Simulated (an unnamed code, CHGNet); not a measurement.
For SiS₂ (Ibam, No. 72), the machine-learned potential CHGNet-r²SCAN (trained on r²SCAN data) gives:

| Item | Value |
|---|---|
| volume per atom | 26.11 Å³/atom |
| formation enthalpy | -0.749 eV/atom |

Task: What does r²SCAN (plane waves, PAW; the unnamed code) give for the same quantities?

Result: 
- equilibrium volume per atom: 26.55 Å³/atom (rises by 1.7 %)
- formation enthalpy: -0.759 eV/atom (moves by -0.010 eV/atom)

Changes are worked out from the printed values.

Unless a cell is named, each level is at its own relaxed cell (CHGNet-r²SCAN 26.11, r²SCAN 26.53 Å³/atom).

The unnamed code's density-functional and Hartree–Fock values are scalar-relativistic unless marked +SOC, with PAW data made under PBE.
